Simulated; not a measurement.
## K2S: response to strain

Take K₂S in the anti-fluorite structure (space group Fm-3m, No. 225; a = 7.3360 Å) as the base.

Strains are applied to the cell and any free atomic positions relax.

All numbers come from PBEsol (PAW, spin-orbit coupling left out).

```json
[
 {"isotropic strain (%)": "-3", "pressure (GPa)": "2.2"},
 {"isotropic strain (%)": "-2.5", "pressure (GPa)": "1.8"},
 {"isotropic strain (%)": "-1.5", "pressure (GPa)": "1.0"},
 {"isotropic strain (%)": "-0.5", "pressure (GPa)": "0.3"},
 {"isotropic strain (%)": "0", "pressure (GPa)": "0.0"},
 {"isotropic strain (%)": "0.5", "pressure (GPa)": "?"},
 {"isotropic strain (%)": "1", "pressure (GPa)": "-0.6"},
 {"isotropic strain (%)": "2", "pressure (GPa)": "-1.0"},
 {"isotropic strain (%)": "3", "pressure (GPa)": "-1.5"}
]
```

Q: Fit P = P₀ − Bδ + Cδ² with δ = (1 + ε)³ − 1 to the rows shown and predict the withheld row.

A: Least squares on the printed values gives P₀ = 0.0 GPa, B = 20.6 GPa, C = 52.3 GPa (largest residual 0.1 GPa); this predicts -0.3 GPa, and the run gives -0.3 GPa, in agreement.

Stability against distortions was not tested.
